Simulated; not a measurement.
Starting structure for a constructed model of the (111) surface of fcc Al, a pseudomorphic layer of Zn in the host's stacking (bottom of the slab: a bare face, its two planes held).

```xyz
7
Lattice="2.8581 0.0000 0.0000 -1.4290 2.4752 0.0000 0.0000 0.0000 30.0000" Properties=species:S:1:pos:R:3 pbc="T T T"
Al     0.0000     1.6501     8.1939
Al     1.4290     0.8251    10.5275
Al     0.0000     0.0000    12.8611
Al     0.0000     1.6501    15.1948
Al     1.4290     0.8251    17.5284
Al     0.0000     0.0000    19.8620
Zn     0.0000     1.6501    21.8061
```

All values below come from PBE (plane waves to 420 eV, PAW).

Set-up: 7 atoms, 13.6 Å thick at the start with caps and adatoms (thin: gaps and levels are the slab's own); mesh 15x15x1; 0.1 eV smearing; dipole correction on; 2 atoms held, the rest relaxed; held to the start's symmetry, so lower structures may exist; no spin, no spin-orbit, no U. Held atoms (counted from 1): 1, 2.

### Question
Which atoms move most when this structure relaxes, how far, and what energy is gained?

### Answer
the energy falls by 0.16 eV. In PBE it is, or lies within 0.01 eV a 1x1 cell of, the lowest of the 2 structures of its composition computed so far; subsurface sites and larger cells were not tried. Moves over a fifth of the largest (Å, atoms counted from 1):

```
atom    Δx    Δy    Δz
----  ----  ----  ----
Zn7   0.00  0.00  0.34
```

Path of the relaxation:

| step | E − E_final (eV) | largest force component (eV/Å) |
|---|---|---|
| 1 | 0.159 | 1.125 |
| 2 | 0.053 | 0.565 |
| 3 | 0.002 | 0.086 |
| 4 | 0.000 | 0.024 |
| 5 | 0.000 | 0.001 |
